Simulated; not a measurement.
# Step by step: surface energy of the Cu(100) slab, the mean of its two faces

Subject: the surface energy of the Cu(100) slab, the mean of its two faces. Reaction: 5 Cu (fcc) → cell A.

A: a slab of Cu (fcc, Fm-3m) cut along (100), 5 atoms, square cell of 2.57 Å (6.6 Å²), symmetry P4/mmm, 7.2 Å thick under 16 Å of vacuum, in-plane vectors held at the crystal's; planes from bottom to top: Cu × 5; all atoms within 0.5 Å of the crystal's sites, so no reconstruction; spin state with PBE: run without spin.

The program with PAW potentials; structures come from PBE relaxations, nuclei static, no net charge. The program runs with its default PAW set. Other levels take these structures. The lattices are those relaxed with PBE, so at other levels the solids can be strained. A dispersion term (D3(BJ), or D4 for r2SCAN) was computed beside these levels and is taken off wherever the name lacks it.

Total energies of the cells in eV, at zero smearing width. They compare only within one column; the weights balance every element.

| cell | atoms | weight | r2SCAN |
|---|---|---|---|
| A: Cu(100) slab | 5 | +1 | -33154.71297 |
| Cu (fcc) | 1 | −5 | -6631.22701 |

r2SCAN: (-33154.71297) − 5 × (-6631.22701) = 1.4221 eV; dividing by 2 × 6.588 Å² and converting at 16.022 J/m² per eV/Å² gives 1.73 J/m².
